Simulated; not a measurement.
Consider a 16-atom cell of CuAl(Se,S)2 started in the chalcopyrite structure, site fractions Se 0.250, S 0.750, short-range order -0.11 among the nearest mixed sites of the first mixed sublattice (0 is random, a negative value favours unlike neighbours), space group P1 at the end. Its start:

```yaml
crystal:
  lattice:
    - [5.41256, -0.00004, 0.00036]
    - [-0.00004, 5.41135, -0.00096]
    - [0.00071, -0.00189, 10.67904]
  atoms:
    - { symbol: Cu, position: [0.98533, 0.98509, 0.98792] }
    - { symbol: Cu, position: [0.48388, 0.51470, 0.51187] }
    - { symbol: Cu, position: [0.00071, 0.53111, 0.24999] }
    - { symbol: Cu, position: [0.49998, 0.00067, 0.75002] }
    - { symbol: Al, position: [0.01178, 0.98908, 0.51099] }
    - { symbol: Al, position: [0.51100, 0.50999, 0.98931] }
    - { symbol: Al, position: [0.49991, 0.97360, 0.24986] }
    - { symbol: Al, position: [0.00156, 0.49918, 0.75002] }
    - { symbol: S, position: [0.24935, 0.24960, 0.63055] }
    - { symbol: S, position: [0.75074, 0.74936, 0.11906] }
    - { symbol: S, position: [0.75104, 0.25327, 0.86955] }
    - { symbol: S, position: [0.24974, 0.74842, 0.38085] }
    - { symbol: Se, position: [0.24896, 0.25031, 0.11978] }
    - { symbol: S, position: [0.75407, 0.74888, 0.63048] }
    - { symbol: Se, position: [0.75109, 0.24866, 0.38025] }
    - { symbol: S, position: [0.25087, 0.74809, 0.86949] }
```

Calculation: PBE (plane waves to 420 eV, PAW). Scalar-relativistic, without spin–orbit coupling; PBE gaps are too small against experiment. Its k-point mesh 4×4×2, Fermi–Dirac width 0.01 eV.

Question: Predict the alloy's volume, bond lengths and gap.

Answer: The volume per atom comes out as 19.58 Å³ and the Cu–S bonds (within 1.22 times the sum of covalent radii) is 2.320 Å on average, from 2.295 to 2.337 (12). The Al–S bonds (within 1.22 times the sum of covalent radii) is 2.291 Å on average, from 2.286 to 2.298 (12) and the Cu–Se bonds (within 1.22 times the sum of covalent radii) is 2.451 Å on average, from 2.440 to 2.458 (4). The Al–Se bonds (within 1.22 times the sum of covalent radii) comes out as 2.403 Å on average, from 2.401 to 2.407 (4). The PBE gap over the mesh and listed points off it is 1.42 eV.
